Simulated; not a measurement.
**Pulling apart rock-salt TaC on a (110) plane**

A periodic column of 16 atoms of rock-salt TaC on a (110) plane, 12.7 Å high with a cross-section of 14.16 Å², is opened rigidly by δ between two planes (CTa and CTa) that lie 1.58 Å apart in the crystal; no atom relaxes. E is the energy per area over the closed crystal. It reaches 7.25 J/m² at δ = 3.5 Å and 7.375 J/m² at 7 Å, which is taken as W, the work of separation into unrelaxed faces. Rose's binding relation, made for metals, has E = W·[1 - (1 + t)·exp(-t)] with t = δ/λ, so each row gives a t, and t should be a line through zero in δ. At large t a small error in W moves t much: 1 % in W is about 0.05 at t = 3. All values below come from PBE (plane waves to 420 eV, PAW). All rows share a 13×9×4 k mesh and Fermi-Dirac smearing of 0.1 eV (energies taken to zero smearing), without spin polarisation or spin-orbit coupling.

| δ (Å) | t | E (J/m²) |
|---|---|---|
| 0.30 | 0.54 | 0.747 |
| 0.45 | 0.81 | 1.435 |
| 0.60 | 1.09 | 2.181 |
| 0.80 | 1.46 | 3.150 |
| 1.00 | 1.82 | 4.010 |
| 1.70 | ? | ? |

The 5 complete rows are fitted with a straight line, t against δ. With u = δ - 0.63, the rows have u = -0.33000, -0.18000, -0.03000, 0.17000, 0.37000. Means: u 0, t 1.144. About the means, the sum of products is 0.56490 and the sum of squares of u is 0.30800; the slope is their ratio. Least squares gives t = 1.144 + 1.834·u. Residuals (row less fit): 0.001, -0.004, 0.001, 0.004, -0.003; standard error 0.004 (degrees of freedom: 3). The slope gives λ = 0.55 Å, and the line's value at δ = 0 is -0.01, where the relation has zero. The relation's largest opening stress is W/(e·λ) = 7.375/(2.718 × 0.55) × 10 = 49 GPa; the steepest step between computed openings has 50 GPa.

Task: Predict the withheld t at δ = 1.70 from the fit, and compare with the calculation.

Result: u = 1.07000, so t = 1.144 + 1.834 × 1.07000 = 3.106. The calculation gives 3.04, 0.066 below the prediction (2.6 % of the range of t in the table once this row is filled in). The row lies outside the fitted rows, so this is an extrapolation.

 Openings of 0.15, 1.3, 2.2 and 2.8 Å were run too and aren't shown. Only series are tabulated where E rises all the way to W of 0.6 J/m² or more and the shown t lie near a line through zero, so the table doesn't show how often the relation holds.

In energy, the predicted t means E = 7.375 × [1 - (1 + 3.11)·exp(-3.11)] = 6.02 J/m², against 5.95 J/m² from the run.

Each row is one calculation, so residuals can be the form's limits or numerical noise.
